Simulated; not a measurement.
Start of a relaxation of zinc blende AlN, (110) cell, strained to SiC -2.0% (AlN held in this type, which need not be the stable form; held in plane at the lattice of SiC strained by -2 %):

```yaml
crystal:
  lattice:
    - [3.03511, 0.00000, 0.00000]
    - [0.00000, 4.29219, 0.00000]
    - [0.00000, 0.00000, 3.16445]
  atoms:
    - { symbol: Al, position: [0.00000, 0.00000, 0.00000] }
    - { symbol: N, position: [0.50000, 0.25000, 0.00000] }
    - { symbol: Al, position: [0.50000, 0.50000, 0.50000] }
    - { symbol: N, position: [0.00000, 0.75000, 0.50000] }
```

Computed with PBE (plane waves to 420 eV, PAW). Spin–orbit coupling is left out. Its k-point mesh 10×7×10, Fermi–Dirac width 0.01 eV.

Held fixed: cell quantities a, b, angles; free forces relaxed under 0.01 eV/Å.

**Question.** What does it relax into, and how much energy is released?

**Answer.** The energy falls by 0.012 eV, and the end has space group Imm2, which the start had and the run cannot lower.

```yaml
crystal:
  lattice:
    - [3.03511, 0.00000, 0.00000]
    - [0.00000, 4.29219, 0.00000]
    - [0.00000, 0.00000, 3.15607]
  atoms:
    - { symbol: Al, position: [0.00000, 0.99694, 0.00000] }
    - { symbol: N, position: [0.50000, 0.25306, 0.00000] }
    - { symbol: Al, position: [0.50000, 0.49694, 0.50000] }
    - { symbol: N, position: [0.00000, 0.75306, 0.50000] }
```
